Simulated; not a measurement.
Start from HfO2 (space group P2_1/c, No. 14).

```
CELL_PARAMETERS angstrom
      5.16182     0.00000     0.00000
      0.00000     5.21238     0.00000
     -0.89816     0.00000     5.27706
ATOMIC_POSITIONS crystal
  Hf 0.27574 0.04289 0.20837
  Hf 0.72426 0.54289 0.29163
  Hf 0.72426 0.95711 0.79163
  Hf 0.27574 0.45711 0.70837
  O  0.06714 0.32863 0.34846
  O  0.93286 0.82863 0.15154
  O  0.93286 0.67137 0.65154
  O  0.06714 0.17137 0.84846
  O  0.44918 0.75721 0.47665
  O  0.55082 0.25721 0.02335
  O  0.55082 0.24279 0.52335
  O  0.44918 0.74279 0.97665
```

Cartesian axes are those of the cell as printed.

Computed with PBE, PAW, 420 eV (no SOC), earlier PAW set.

Perturbation: the cell is compressed by 1.30 % along x with no lateral relaxation; the atoms relax in the strained cell.

### Question
Predict the stress tensor and what it implies for the stiffness.

### Answer
Stress of the strained cell (GPa, compression positive; the base is relaxed to within 0.01 GPa of zero stress):
```
   4.25    0.00    0.55
   0.00    2.18    0.00
   0.55    0.00    1.30
```

Then −σ_ii/ε with ε = -0.0130 gives secant stiffness values (nonlinear terms included at this strain): C11 ≈ 327 GPa, C12 ≈ 168 GPa and C13 ≈ 100 GPa.

Whether these cells are dynamically stable was not tested.
